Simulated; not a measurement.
Start from V in the bcc (W type) structure (space group Im-3m, No. 229; a = 2.959 Å).

The other end (x = 1) is Sc in the bcc (W type) structure (space group Im-3m, No. 229; the high-temperature β phase): 23.87 Å³/atom, gap zero; the ambient phase of Sc is hcp.

Computed with PBEsol (PAW, no SOC).

Base values:

| Quantity | Value |
|---|---|
| Magnetic state | non-magnetic |
| Volume per atom | 12.95 Å³ |

Modification: a fraction x = 0.667 of the V sites is given to Sc, ordered in a cell of 3 atoms (starting symmetry I4/mmm) and fully relaxed.

Starting cell:

```xyz
3
Lattice="0.0000 -3.4330 0.0000 0.0000 0.0000 -3.4330 5.1495 1.7165 1.7165" Properties=species:S:1:pos:R:3 pbc="T T T"
Sc     0.0000     0.0000     0.0000
V      3.4330     0.0000     0.0000
Sc     1.7165    -1.7165    -1.7165
```

### Question
What does the calculation give for the magnetic state after the change?

### Answer
The magnetic state goes from non-magnetic to ferromagnetic.

### Question
How does this affect the volume per atom?

### Answer
The volume per atom grows by 7.56 Å³ (12.95 Å³ → 20.51 Å³).

### Question
What happens to the mixing energy?

### Answer
The mixing energy amounts to +0.15 eV/atom (to 0.01 eV only: unlike meshes or grids) (against bcc Sc, not the ambient hcp phase).

The magnetic state is the one reached from the starting moments; the real material's order can differ, and small cells can't hold many antiferromagnetic ones. These are small ordered cells, not random alloys; other orderings at the same x differ. Whether these cells are dynamically stable was not tested. Seeded moments were not kept for the base. Spin-polarised in the final run: Sc2V; the other runs are not. Sc has a high density of states at the Fermi level and may be magnetic at this level.
